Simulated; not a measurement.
Band offset of AlN/GaN (110) on SiC by the potential line-up, from a (110) superlattice of 7 layers of AlN and 7 of GaN (both in the zinc blende type), in-plane lattice that of SiC; the cell holds Al7N14Ga7 (AlN and GaN held in this type, which need not be the stable form). Offsets are the edge of GaN less that of AlN.

Levels used, each named beside its values: PBE (plane waves to 420 eV, PAW); r2SCAN (plane waves to 500 eV, PAW); HSE06 (plane waves to 420 eV, PAW); HSE06 with spin-orbit coupling (plane waves to 420 eV, PAW). Geometries and values that name no level are of the first. Values not marked SOC have no spin–orbit coupling; PBE gaps are too small against experiment. Its k-point mesh 8×6×1, Fermi–Dirac width 0.01 eV. HSE06 ran on meshes of its own (6×4×1, 6×5×6, 6×4×5); its edges and gaps are taken over the mesh and over extra points off it, mostly where PBE has its edges.

```tsv
quantity (eV)	AlN	GaN
valence edge over the bulk's mean potential (HSE06)	2.579	3.946
conduction edge over the same (HSE06)	7.079	6.844
```

In the superlattice the mean electrostatic potential energy in GaN lies -0.307 eV against that in AlN (PBE).

Question: Work out the offsets and the type of alignment.

Answer: Valence: 3.946 − (2.579) + (-0.307) = +1.06 eV. Conduction: 6.844 − (7.079) + (-0.307) = -0.54 eV. The junction is type I (straddling).
